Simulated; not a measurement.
We look at the reaction energy. Reaction: Cu3N (Pm-3m) + Ag (fcc) → Cu3AgN (anti-perovskite). The sign is products less reactants.

Cu3AgN (anti-perovskite, Pm-3m), 5 atoms in the cell; this is a cell from a database of computed structures that this text hasn't matched to a measured one; spin state with PBE: run without spin, k-point mesh 12×12×12 on the run's own vectors.
```xyz
5
Lattice="3.9539 0.0000 0.0000 0.0000 3.9539 0.0000 0.0000 0.0000 3.9539" Properties=species:S:1:pos:R:3 pbc="T T T"
Cu     1.9769     0.0000     0.0000
Cu     0.0000     1.9769     0.0000
Cu     0.0000     0.0000     1.9769
Ag     1.9769     1.9769     1.9769
N      0.0000     0.0000     0.0000
```

Cu3N (Pm-3m), 4 atoms in the cell; spin state with PBE: run without spin, k-point mesh 12×12×12 on the run's own vectors.
```
Cu3N
1.0
    3.82637     0.00000     0.00000
    0.00000     3.82637     0.00000
    0.00000     0.00000     3.82637
Cu N
3 1
Direct
  0.00000   0.00000   0.50000
  0.50000   0.00000   0.00000
  0.00000   0.50000   0.00000
  0.00000   0.00000   0.00000
```

Ag (fcc, Fm-3m), 1 atom in the cell, k-point mesh 26×26×26 on the run's own vectors. Conventional cell: a = b = c = 4.148 Å, α = β = γ = 90.00°.

Plane-wave PAW calculations with the program, its default PAW set, cutoff 420 eV. The structures are at rest with PBE; other levels are single points on them. Neutral cells; Fermi-Dirac smearing of at most 0.10 eV in the solids, energies taken to zero width. The lattices are those relaxed with PBE, so at other levels the solids can be strained, which adds to the spread. A dispersion term (D3(BJ), or D4 for r2SCAN) was computed beside these levels and is taken off wherever the name lacks it. Static lattices, no vibrational contributions. The structures are the rest points that the relaxations reached, not proven lowest. No Hubbard U is applied.

Levels: PBE, PBE+D3(BJ), LDA, PBEsol, RPBE.

At which levels does the right-hand side lie lower?

uphill: PBE (0.14), RPBE (0.23); downhill: PBE+D3(BJ) (-0.26); too close to call: LDA (-0.05), PBEsol (-0.05) (values in eV; within 0.05 eV of zero counts as too close to call). The levels span 0.49 eV, from PBE+D3(BJ) (-0.26) to RPBE (0.23). They disagree on the sign.
